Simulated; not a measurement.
Take CuCl in the wurtzite structure (space group P6_3mc, No. 186; a = 3.716 Å, c = 6.184 Å) as the base. Axes: x lies along a and z along c of the hexagonal cell.

Levels (PAW): PBEsol (420 eV, without spin-orbit coupling); HSE06 (420 eV, no spin-orbit coupling).

Its gap is 0.60 eV with PBEsol and 2.51 eV with HSE06.

Perturbation: biaxial strain −1.95 %, plane normal [001], relaxed out of plane (Cartesian); in-plane vectors clamped, the third vector and the atoms free.

With PBEsol the gap becomes 0.66 eV.

Problem. If the HSE06 correction stayed the same, what would the HSE06 gap be, and what does the HSE06 run give?

Solution. A rigid correction of +1.91 eV gives 2.57 eV. The HSE06 run gives 2.54 eV. The difference is small beside the correction, but not beside the strain's own effect on the gap. The HSE06 runs used different k-meshes (6×6×4 unstrained, 8×8×4 strained), so part of it may be numerical.

Single points use the geometry relaxed with PBEsol. Stability against distortions was not tested. No Hubbard U is applied. All final runs are without spin polarisation. This is not the structure that CuCl has at room temperature and ambient pressure.
